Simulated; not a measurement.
BaNi2As2, response to strain

The reference is BaNi2As2 (space group I4/mmm, No. 139; a = 4.055 Å, c = 11.714 Å; non-magnetic; a cell from a computed database, its experimental status unchecked). Axes: x, y, z lie along a, b, c of the conventional cell.

Strains are applied to the cell and any free atomic positions relax; under biaxial strain the out-of-plane vector relaxes too; under stress the whole cell relaxes.

All numbers come from an electronic-structure code, PBEsol, PAW, cutoff 420 eV, no SOC.

Notes on the quantities. energy relative to the base: free energy F.

```csv
change,energy relative to the base,shortest interatomic distance
base,0 meV/atom,2.330 Å
"biaxial strain +4.28 %, plane normal [001], relaxed out of plane",+17 meV/atom,2.360 Å
isotropic strain +5.26 %,+91 meV/atom,2.384 Å
"uniaxial stress, 5 GPa compression along x",+21 meV/atom,2.305 Å
"uniaxial stress, 1 GPa compression along z",+1.7 meV/atom,2.333 Å
```

Without a gap, meshes like the base's 16×16×16 leave anisotropic stresses uncertain by several tenths of a GPa, and small strain energies with them. Stability under load was not tested beyond the relaxation. Seeded moments were not kept for the base. The final runs are not spin-polarised. BaNi2As2 has a high density of states at the Fermi level and may be magnetic at this level.
